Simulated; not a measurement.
# Migration barriers: interstitial O in wurtzite ZnO, charge state -2

Defect migration in wurtzite ZnO: interstitial O, charge state -2. Level of theory: PBE, PAW (plane waves to 420 eV).

Settings: 72 host sites, the relaxed PBE lattice, one k-point at (0.125, 0.250, 0.250), smearing 0.01 eV, spin-restricted, no image-charge correction. Energies are static. The charge state is imposed; whether it is stable for some Fermi level was not computed. Sites that were not tried may lie lower.

Barriers: single points on a 2×2×2 k-point mesh shifted by half a step along c at the bands' geometries.

```json
[
 {"Route": "several atoms move together, O the farthest", "Start site over the lowest site run (eV)": "0.22", "Hop (Å)": "1.86", "Forward barrier (eV)": "0.33", "Backward barrier (eV)": "0.55", "Neighbours at the start": "2 O at 2.48, O at 2.49; 2 Zn at 1.97, Zn at 1.98, Zn at 2.38, 2 Zn at 2.44 Å", "Neighbours at the saddle": "Zn at 1.84, Zn at 1.89, Zn at 2.03 Å", "Saddle order": "not checked", "Forward, on the band's own sampling (eV)": "0.32"}
]
```

Paths come from CI-NEB runs.   A further band (several atoms move together, O the farthest, 0.73 Å) gave 0.003 eV forward on its own sampling, 0.22 eV above the lowest site run, but its start is hardly a minimum (the way forward has under 0.02 eV, the way back 0.22 eV), so it is not taken as a result. The hop in the table starts from the same kind of site, which would sooner relax to the lowest site than cross the 0.33 eV barrier; the backward barrier, from the lowest site, is the more telling one. A further band (several atoms move together, O the farthest, 2.62 Å) gave 1.32 eV forward on its own sampling, 1.54 eV above the lowest site run, but at one of its points the charge lies in the host's bands or the defect's levels are part-filled, so it is not taken as a result.
